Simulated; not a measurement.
A 65-atom cell of O interstitial in zinc-blende InAs, charge 0, off equilibrium (a step of a relaxation). Method: PBE, PAW (plane waves to 420 eV). 2×2×2 shifted k-points, no spin polarisation. The relaxation began from host sites, with small random moves. Other starts of this defect can end lower.

```
65
Lattice="12.371 0.000 0.000 0.000 0.000 -12.371 0.000 12.371 0.000" Properties=species:S:1:pos:R:3 pbc="T T T"
In     0.175     0.204    -0.198
In     0.202     2.879    -2.898
In     2.885     2.912    -0.191
In     2.904     0.186    -2.939
As     1.548     4.771    -1.545
As     1.547     1.545    -4.746
As     4.754     1.550    -1.544
As     4.644     4.638    -4.640
In    -0.010     6.226     0.013
In    -0.013     9.236    -3.104
In     3.089     9.253    -0.008
In     3.109     6.229    -3.108
As     1.550    10.710    -1.552
As     1.545     7.728    -4.675
As     4.669     7.734    -1.545
As     4.559    10.901    -4.562
In    -0.016    -0.017    -6.223
In    -0.001     3.094    -9.256
In     3.104     3.109    -6.220
In     3.110    -0.012    -9.248
As     1.544     4.665    -7.737
As     1.549     1.549   -10.739
As     4.662     1.546    -7.732
As     4.554     4.554   -10.909
In    -0.032     6.159    -6.167
In    -0.032     9.306    -9.299
In     3.121     9.295    -6.170
In     3.123     6.166    -9.303
As     1.549    10.799    -7.736
As     1.548     7.737   -10.799
As     4.633     7.732    -7.734
As     4.638    10.822   -10.836
In     6.209     0.002    -0.006
In     6.221     3.102    -3.098
In     9.232     3.107     0.021
In     9.229    -0.013    -3.111
As     7.731     4.673    -1.546
As     7.730     1.547    -4.676
As    10.688     1.538    -1.544
As    10.911     4.549    -4.550
In     6.160     6.164     0.033
In     6.165     9.300    -3.127
In     9.303     9.303     0.029
In     9.302     6.161    -3.125
As     7.726    10.796    -1.546
As     7.734     7.734    -4.638
As    10.793     7.733    -1.546
As    10.822    10.821    -4.641
In     6.163    -0.032    -6.169
In     6.162     3.125    -9.301
In     9.301     3.123    -6.170
In     9.302    -0.030    -9.301
As     7.734     4.635    -7.735
As     7.725     1.543   -10.797
As    10.801     1.548    -7.738
As    10.825     4.637   -10.828
In     6.187     6.189    -6.188
In     6.185     9.281    -9.282
In     9.277     9.279    -6.194
In     9.277     6.186    -9.278
As     7.729    10.829    -7.736
As     7.733     7.732   -10.832
As    10.829     7.732    -7.736
As    10.913    10.913   -10.910
O      1.518     1.573    -1.574
```

Task: Which atoms (counted from 1) feel the largest forces, and how much energy is released by the end of this relaxation?

Result: 
```json
[
 {"atom": "In4", "Fx": "-0.16", "Fy": "0.21", "Fz": "0.46", "size (eV/Å)": "0.54"},
 {"atom": "In1", "Fx": "0.31", "Fy": "0.16", "Fz": "-0.33", "size (eV/Å)": "0.48"},
 {"atom": "In3", "Fx": "-0.15", "Fy": "-0.24", "Fz": "-0.39", "size (eV/Å)": "0.48"},
 {"atom": "As6", "Fx": "-0.03", "Fy": "0.02", "Fz": "-0.42", "size (eV/Å)": "0.42"},
 {"atom": "In2", "Fx": "0.16", "Fy": "-0.13", "Fz": "0.36", "size (eV/Å)": "0.41"},
 {"atom": "As22", "Fx": "0.02", "Fy": "-0.10", "Fz": "0.35", "size (eV/Å)": "0.36"}
]
```
Relaxation lowers the energy by 0.14 eV.
